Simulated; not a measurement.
The parent structure is NaCl in the rock salt structure (space group Fm-3m, No. 225; a = 5.602 Å).

One thing is altered: F takes the place of Cl on all its sites; the structure is relaxed again.

Levels (PAW): PBEsol (420 eV, scalar-relativistic without spin-orbit coupling); HSE06 (420 eV, no spin-orbit coupling).

The geometry is relaxed with PBEsol.

```
Property          Result
---------------  -------
PBEsol band gap  6.20 eV
```

With HSE06 at the same geometry, the band gap increases by 2.30 eV (6.20 eV → 8.50 eV).

Single points use the geometry relaxed with PBEsol. Whether these cells are dynamically stable was not tested.
